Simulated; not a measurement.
```
Al6Zn4Sb5Te4
1.0
    4.40232     0.00111     0.02919
   -0.00068     4.40051     0.12066
    2.10467    -0.65037    29.38464
Al Sb Te Zn
6 5 4 4
Direct
  0.81097   0.03497   0.12637
  0.35219   0.89674   0.05380
  0.70022   0.04719   0.33851
  0.25579   0.55296   0.23314
  0.58908   0.04018   0.54972
  0.14463   0.54382   0.44428
  0.84305   0.53279   0.07013
  0.72802   0.54905   0.28619
  0.28265   0.05444   0.18063
  0.61666   0.54198   0.49783
  0.17210   0.04562   0.39213
  0.50510   0.53568   0.70816
  0.06092   0.03895   0.60334
  0.39563   0.54923   0.91769
  0.95086   0.03018   0.81278
  0.47725   0.03389   0.76200
  0.03122   0.53715   0.65772
  0.38026   0.06668   0.97354
  0.92250   0.52654   0.86618
```

The first 11 atoms are the substrate (AlSb-zb), the rest the film (ZnTe-zb).

These are PBE (plane waves to 420 eV, PAW) values and carry that method's errors. Spin–orbit coupling is left out. Its k-point mesh 5×5×1, Fermi–Dirac width 0.05 eV.

Describe the bonding at the interfaces and give the band alignment.

A periodic stack without vacuum, zinc-blende ZnTe (0 0 1) on zinc-blende AlSb (0 0 1) (film strained to the substrate, faces as cut): substrate slab Al6Sb5, film Te4Zn4, surface cells [[1, 0], [1, 1]] and [[1, 0], [1, 1]], film strained by +0.7 and +0.7 %, faces Al/Al and Te/Zn as cut (like faces can put a slab off its formula).
```
Property                                                                                                          Result
--------------------------------------------------------------------------------  --------------------------------------
interface area                                                                                                   19.4 Å²
period                                                                                                           29.38 Å
gaps between the outermost planes at the two interfaces                                                  1.58 and 2.36 Å
Al–Te contacts across the interfaces within 1.22 times the sum of covalent radii                          2, mean 2.71 Å
Al–Zn contacts across the interfaces within 1.22 times the sum of covalent radii                          1, mean 2.47 Å
two interfaces                                                                    unlike, so that offsets are their mean
spin-polarised check at this geometry                                                            falls back to no moment
slope of the mean potential energy in the substrate                                                       -6.3 MV/cm × e
```
